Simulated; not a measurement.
# C: response to strain

Consider C in the diamond structure (space group Fd-3m, No. 227; a = 3.572 Å). Axes: x, y, z lie along the cube axes.

Strains are applied to the cell and any free atomic positions relax.

Method: PBE, PAW, cutoff 420 eV, no spin-orbit coupling.

Candidates:
(a) tensor shear ε_xy = +0.86 %
(b) tensor shear ε_xy = +1.14 %
(c) tensor shear ε_xy = +1.43 %

Notes on the quantities. energy relative to the base: free energy F.

### Question
Order them by energy relative to the base, lowest first.

### Answer
(a) tensor shear ε_xy = +0.86 % (+2.9 meV/atom), (b) tensor shear ε_xy = +1.14 % (+5.2 meV/atom), (c) tensor shear ε_xy = +1.43 % (+8.1 meV/atom)

Whether these cells are dynamically stable was not tested.
